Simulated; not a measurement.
Structure of amorphous Ge20S40N3 (periodic cell): The frame is taken from the quench, at a set temperature of 300 K (mean kinetic temperature of the stretch 318 K), run with the CHGNet potential and a short-range wall. N atoms were pushed apart under 1.9 Å during the dynamics, to hinder bonds among them. The volume is set by the preparation, not predicted. It is a model cell: composition and starting density were chosen by hand, and all elements were melted together. The stretch lasted under a few ps.

```xyz
63
Lattice="11.8775 0.0000 0.0000 0.0000 11.8775 0.0000 0.0000 0.0000 11.8775" Properties=species:S:1:pos:R:3 pbc="T T T"
Ge     0.9916     8.9809     7.9023
Ge     4.0835     9.6462     9.0456
Ge     9.6110     2.7203     0.2030
Ge     5.9818    10.7324     6.9691
Ge     8.1232     0.2760     9.3083
Ge     0.0874     0.9394     9.5476
Ge    10.2377    11.1367     6.5515
Ge     6.0830     6.9945     0.5539
Ge     6.3869     0.6900     0.9811
Ge     9.5358     8.1015     3.0455
Ge     4.2308     5.2676     9.0174
Ge     3.9672     9.8520     1.8307
Ge     3.6921     2.0470     2.7355
Ge     4.9960     2.5039     9.6516
Ge     8.1013     4.4615     3.7042
Ge     2.7159     2.7020     5.7281
Ge     0.6519     4.2862    11.0263
Ge     6.2800     7.5888     7.6544
Ge     2.8192    10.6322     6.0366
Ge     3.7708     5.0178     3.5464
S     10.3352     6.1407     5.8930
S      4.0564     0.2712     7.2301
S      6.8119     0.0413     3.0673
S      7.4651     2.6268     1.2977
S      7.6757     7.9967     4.3258
S      1.6476     2.4516    10.0489
S      5.8716     5.5339     2.3095
S      6.7242    11.3832    10.9093
S      9.3937     4.2847     5.6665
S      2.2503     6.2976     8.6201
S      9.6262    10.6995     3.0488
S     11.5289     9.2848     6.0725
S      7.9034     8.3596     0.6699
S      7.3353     2.9716     9.7580
S      1.8354     9.9251     2.8128
S      2.8901     3.8861     1.7922
S      4.3265     8.5424    11.8483
S      6.7312     6.1680    10.3906
S      8.6671    10.2585     7.8707
S      8.9203     6.7059     1.2083
S      4.4532     4.2495    10.9146
S      8.1603     2.1014     8.1066
S     10.2170     4.2617    10.6622
S     11.1109     2.5905     1.6866
S      4.1673     0.5646     0.8759
S      2.3117     5.0024     5.3109
S      1.4628    11.3102    10.4580
S      2.9678     8.3377     3.3910
S      4.6484     3.6392     7.5344
S      1.9170     1.4320     3.9848
S      9.8947     0.6461    10.8726
S      4.7982     2.7705     4.5318
S      9.3271     0.1039     4.6528
S      7.1843     6.1872     5.0850
S     11.7938     0.7099     7.2528
S      1.6434     6.2214    10.6171
S      5.7178    10.0456     3.2523
S      0.0677     4.3676     1.3990
S     10.9205     6.3400     3.9705
S      0.1085     9.8575     9.7974
N      5.5408     9.3059     8.0618
N      2.7143     9.3376     7.5792
N      5.5339     6.5999     9.2089
```

Computed with PBE-D3(BJ), scalar-relativistic without spin-orbit coupling (plane waves to 420 eV, PAW). Sampling: one k-point at (1/4, 1/4, 1/4); Fermi-Dirac width 0.05 eV; collinear spin, started from a total moment of 1 μB (at the end a net moment of 0.4 μB). One k-point is coarse where levels lie close to the Fermi energy, as here: forces can move by some tenths of an eV/Å on a denser mesh.

Q: What static pressure (without the ions' kinetic part) does the frame have on this sampling and cutoff?

A: 0.77 GPa

Q: Give the DFT forces beside those of the CHGNet potential, and the mean absolute difference of the components.

A: 
```json
[
 {"atom": "Ge1", "Fx": "-0.21", "Fy": "-0.06", "Fz": "-0.17", "Fx CHGNet": "-0.29", "Fy CHGNet": "-0.06", "Fz CHGNet": "-0.18"},
 {"atom": "Ge2", "Fx": "-2.34", "Fy": "0.60", "Fz": "0.94", "Fx CHGNet": "-1.21", "Fy CHGNet": "-0.01", "Fz CHGNet": "0.28"},
 {"atom": "Ge3", "Fx": "-2.30", "Fy": "-0.66", "Fz": "-1.56", "Fx CHGNet": "-1.32", "Fy CHGNet": "-0.41", "Fz CHGNet": "-0.75"},
 {"atom": "Ge4", "Fx": "0.66", "Fy": "0.82", "Fz": "-1.23", "Fx CHGNet": "0.04", "Fy CHGNet": "0.34", "Fz CHGNet": "-0.29"},
 {"atom": "Ge5", "Fx": "0.71", "Fy": "-0.88", "Fz": "0.27", "Fx CHGNet": "0.29", "Fy CHGNet": "-0.38", "Fz CHGNet": "0.45"},
 {"atom": "Ge6", "Fx": "-0.47", "Fy": "-0.10", "Fz": "-0.05", "Fx CHGNet": "-0.37", "Fy CHGNet": "-0.06", "Fz CHGNet": "-0.15"},
 {"atom": "Ge7", "Fx": "0.61", "Fy": "-0.89", "Fz": "-0.23", "Fx CHGNet": "0.25", "Fy CHGNet": "-0.19", "Fz CHGNet": "-0.37"},
 {"atom": "Ge8", "Fx": "-0.99", "Fy": "0.73", "Fz": "0.15", "Fx CHGNet": "-0.67", "Fy CHGNet": "0.21", "Fz CHGNet": "-0.03"},
 {"atom": "Ge9", "Fx": "0.74", "Fy": "0.08", "Fz": "-0.38", "Fx CHGNet": "0.44", "Fy CHGNet": "-0.05", "Fz CHGNet": "-0.36"},
 {"atom": "Ge10", "Fx": "0.28", "Fy": "-0.62", "Fz": "0.08", "Fx CHGNet": "0.31", "Fy CHGNet": "0.04", "Fz CHGNet": "0.40"},
 {"atom": "Ge11", "Fx": "0.49", "Fy": "-0.07", "Fz": "-0.77", "Fx CHGNet": "0.16", "Fy CHGNet": "0.59", "Fz CHGNet": "-0.44"},
 {"atom": "Ge12", "Fx": "-0.84", "Fy": "-0.29", "Fz": "0.21", "Fx CHGNet": "-0.02", "Fy CHGNet": "0.15", "Fz CHGNet": "0.03"},
 {"atom": "Ge13", "Fx": "-1.25", "Fy": "-0.46", "Fz": "-0.16", "Fx CHGNet": "-0.35", "Fy CHGNet": "-0.50", "Fz CHGNet": "-0.16"},
 {"atom": "Ge14", "Fx": "-0.13", "Fy": "-1.93", "Fz": "-0.91", "Fx CHGNet": "0.11", "Fy CHGNet": "-0.62", "Fz CHGNet": "-0.47"},
 {"atom": "Ge15", "Fx": "-0.12", "Fy": "0.66", "Fz": "-0.12", "Fx CHGNet": "0.06", "Fy CHGNet": "0.03", "Fz CHGNet": "-0.09"},
 {"atom": "Ge16", "Fx": "-0.15", "Fy": "0.29", "Fz": "0.70", "Fx CHGNet": "-0.03", "Fy CHGNet": "0.33", "Fz CHGNet": "-0.15"},
 {"atom": "Ge17", "Fx": "-0.86", "Fy": "-0.86", "Fz": "-0.08", "Fx CHGNet": "-0.47", "Fy CHGNet": "-0.50", "Fz CHGNet": "-0.10"},
 {"atom": "Ge18", "Fx": "0.34", "Fy": "0.24", "Fz": "0.53", "Fx CHGNet": "-0.15", "Fy CHGNet": "-0.27", "Fz CHGNet": "0.33"},
 {"atom": "Ge19", "Fx": "-0.68", "Fy": "-0.51", "Fz": "0.03", "Fx CHGNet": "-0.21", "Fy CHGNet": "-0.61", "Fz CHGNet": "0.38"},
 {"atom": "Ge20", "Fx": "0.04", "Fy": "0.05", "Fz": "0.27", "Fx CHGNet": "0.17", "Fy CHGNet": "-0.15", "Fz CHGNet": "-0.02"},
 {"atom": "S21", "Fx": "-0.17", "Fy": "-0.69", "Fz": "-0.05", "Fx CHGNet": "-0.15", "Fy CHGNet": "-0.37", "Fz CHGNet": "-0.15"},
 {"atom": "S22", "Fx": "0.26", "Fy": "0.00", "Fz": "0.32", "Fx CHGNet": "0.23", "Fy CHGNet": "-0.02", "Fz CHGNet": "0.10"},
 {"atom": "S23", "Fx": "-1.21", "Fy": "-0.73", "Fz": "-0.29", "Fx CHGNet": "-0.75", "Fy CHGNet": "-0.84", "Fz CHGNet": "0.04"},
 {"atom": "S24", "Fx": "0.36", "Fy": "0.25", "Fz": "-0.40", "Fx CHGNet": "0.40", "Fy CHGNet": "0.39", "Fz CHGNet": "-0.29"},
 {"atom": "S25", "Fx": "-0.62", "Fy": "0.70", "Fz": "0.47", "Fx CHGNet": "-0.10", "Fy CHGNet": "0.20", "Fz CHGNet": "0.15"},
 {"atom": "S26", "Fx": "0.00", "Fy": "1.25", "Fz": "0.42", "Fx CHGNet": "-0.11", "Fy CHGNet": "0.53", "Fz CHGNet": "0.06"},
 {"atom": "S27", "Fx": "-0.02", "Fy": "0.50", "Fz": "-0.39", "Fx CHGNet": "-0.14", "Fy CHGNet": "0.33", "Fz CHGNet": "-0.24"},
 {"atom": "S28", "Fx": "-0.17", "Fy": "-0.41", "Fz": "-0.37", "Fx CHGNet": "0.01", "Fy CHGNet": "-0.07", "Fz CHGNet": "-0.08"},
 {"atom": "S29", "Fx": "0.45", "Fy": "-0.64", "Fz": "1.01", "Fx CHGNet": "0.34", "Fy CHGNet": "-0.11", "Fz CHGNet": "0.33"},
 {"atom": "S30", "Fx": "-0.76", "Fy": "-0.35", "Fz": "0.46", "Fx CHGNet": "-0.17", "Fy CHGNet": "-0.04", "Fz CHGNet": "-0.10"},
 {"atom": "S31", "Fx": "0.89", "Fy": "-0.39", "Fz": "0.18", "Fx CHGNet": "0.25", "Fy CHGNet": "-0.06", "Fz CHGNet": "0.20"},
 {"atom": "S32", "Fx": "-0.10", "Fy": "0.03", "Fz": "-0.15", "Fx CHGNet": "-0.06", "Fy CHGNet": "0.22", "Fz CHGNet": "0.11"},
 {"atom": "S33", "Fx": "-0.81", "Fy": "1.21", "Fz": "-0.08", "Fx CHGNet": "-0.45", "Fy CHGNet": "0.67", "Fz CHGNet": "-0.18"},
 {"atom": "S34", "Fx": "0.53", "Fy": "0.92", "Fz": "0.41", "Fx CHGNet": "-0.06", "Fy CHGNet": "0.17", "Fz CHGNet": "0.21"},
 {"atom": "S35", "Fx": "0.00", "Fy": "0.85", "Fz": "-1.05", "Fx CHGNet": "0.13", "Fy CHGNet": "0.23", "Fz CHGNet": "-0.29"},
 {"atom": "S36", "Fx": "0.51", "Fy": "-0.18", "Fz": "-0.18", "Fx CHGNet": "0.44", "Fy CHGNet": "0.11", "Fz CHGNet": "-0.03"},
 {"atom": "S37", "Fx": "0.24", "Fy": "-0.12", "Fz": "0.49", "Fx CHGNet": "0.22", "Fy CHGNet": "-0.22", "Fz CHGNet": "0.25"},
 {"atom": "S38", "Fx": "-0.21", "Fy": "0.25", "Fz": "-1.18", "Fx CHGNet": "-0.11", "Fy CHGNet": "0.13", "Fz CHGNet": "-0.26"},
 {"atom": "S39", "Fx": "0.37", "Fy": "0.42", "Fz": "1.05", "Fx CHGNet": "0.07", "Fy CHGNet": "0.34", "Fz CHGNet": "0.41"},
 {"atom": "S40", "Fx": "1.22", "Fy": "-0.96", "Fz": "0.44", "Fx CHGNet": "0.50", "Fy CHGNet": "-0.57", "Fz CHGNet": "0.05"},
 {"atom": "S41", "Fx": "-0.95", "Fy": "0.49", "Fz": "1.33", "Fx CHGNet": "-0.29", "Fy CHGNet": "-0.05", "Fz CHGNet": "1.07"},
 {"atom": "S42", "Fx": "-0.35", "Fy": "-0.02", "Fz": "-0.52", "Fx CHGNet": "0.09", "Fy CHGNet": "-0.06", "Fz CHGNet": "-0.43"},
 {"atom": "S43", "Fx": "0.11", "Fy": "0.49", "Fz": "-1.20", "Fx CHGNet": "0.21", "Fy CHGNet": "0.31", "Fz CHGNet": "-0.48"},
 {"atom": "S44", "Fx": "1.36", "Fy": "-0.93", "Fz": "1.80", "Fx CHGNet": "0.45", "Fy CHGNet": "-1.19", "Fz CHGNet": "1.20"},
 {"atom": "S45", "Fx": "-0.45", "Fy": "0.59", "Fz": "0.15", "Fx CHGNet": "-0.42", "Fy CHGNet": "0.03", "Fz CHGNet": "0.47"},
 {"atom": "S46", "Fx": "0.24", "Fy": "0.14", "Fz": "-0.37", "Fx CHGNet": "0.01", "Fy CHGNet": "-0.17", "Fz CHGNet": "-0.10"},
 {"atom": "S47", "Fx": "-0.28", "Fy": "-0.53", "Fz": "-0.23", "Fx CHGNet": "-0.04", "Fy CHGNet": "-0.37", "Fz CHGNet": "0.01"},
 {"atom": "S48", "Fx": "0.89", "Fy": "-1.23", "Fz": "0.65", "Fx CHGNet": "0.10", "Fy CHGNet": "-0.29", "Fz CHGNet": "0.05"},
 {"atom": "S49", "Fx": "0.24", "Fy": "0.44", "Fz": "0.40", "Fx CHGNet": "0.21", "Fy CHGNet": "0.12", "Fz CHGNet": "0.29"},
 {"atom": "S50", "Fx": "-0.24", "Fy": "-0.73", "Fz": "-0.84", "Fx CHGNet": "-0.16", "Fy CHGNet": "-0.16", "Fz CHGNet": "-0.05"},
 {"atom": "S51", "Fx": "0.70", "Fy": "-0.17", "Fz": "-0.25", "Fx CHGNet": "0.27", "Fy CHGNet": "0.07", "Fz CHGNet": "-0.15"},
 {"atom": "S52", "Fx": "1.13", "Fy": "0.66", "Fz": "-0.13", "Fx CHGNet": "0.41", "Fy CHGNet": "0.19", "Fz CHGNet": "-0.14"},
 {"atom": "S53", "Fx": "-0.01", "Fy": "-0.13", "Fz": "0.01", "Fx CHGNet": "0.36", "Fy CHGNet": "-0.38", "Fz CHGNet": "0.21"},
 {"atom": "S54", "Fx": "0.12", "Fy": "-0.27", "Fz": "0.06", "Fx CHGNet": "-0.20", "Fy CHGNet": "-0.03", "Fz CHGNet": "0.13"},
 {"atom": "S55", "Fx": "-0.06", "Fy": "0.64", "Fz": "0.70", "Fx CHGNet": "-0.04", "Fy CHGNet": "0.12", "Fz CHGNet": "0.21"},
 {"atom": "S56", "Fx": "0.08", "Fy": "0.82", "Fz": "-0.10", "Fx CHGNet": "-0.03", "Fy CHGNet": "0.27", "Fz CHGNet": "0.12"},
 {"atom": "S57", "Fx": "0.30", "Fy": "0.66", "Fz": "0.33", "Fx CHGNet": "0.23", "Fy CHGNet": "0.69", "Fz CHGNet": "-0.15"},
 {"atom": "S58", "Fx": "0.26", "Fy": "0.96", "Fz": "0.31", "Fx CHGNet": "0.00", "Fy CHGNet": "1.12", "Fz CHGNet": "-0.09"},
 {"atom": "S59", "Fx": "0.63", "Fy": "0.86", "Fz": "-0.32", "Fx CHGNet": "0.11", "Fy CHGNet": "0.34", "Fz CHGNet": "-0.06"},
 {"atom": "S60", "Fx": "-0.10", "Fy": "-0.48", "Fz": "0.42", "Fx CHGNet": "-0.10", "Fy CHGNet": "-0.03", "Fz CHGNet": "0.16"},
 {"atom": "N61", "Fx": "1.26", "Fy": "-0.90", "Fz": "-0.91", "Fx CHGNet": "0.70", "Fy CHGNet": "-0.24", "Fz CHGNet": "-0.48"},
 {"atom": "N62", "Fx": "0.38", "Fy": "0.56", "Fz": "-0.38", "Fx CHGNet": "0.55", "Fy CHGNet": "0.63", "Fz CHGNet": "-0.25"},
 {"atom": "N63", "Fx": "0.45", "Fy": "0.05", "Fz": "0.46", "Fx CHGNet": "0.34", "Fy CHGNet": "0.19", "Fz CHGNet": "-0.12"}
]
```
(forces in eV/Å)
Mean absolute difference 0.340 eV/Å against an r.m.s. DFT component of 0.67 eV/Å.
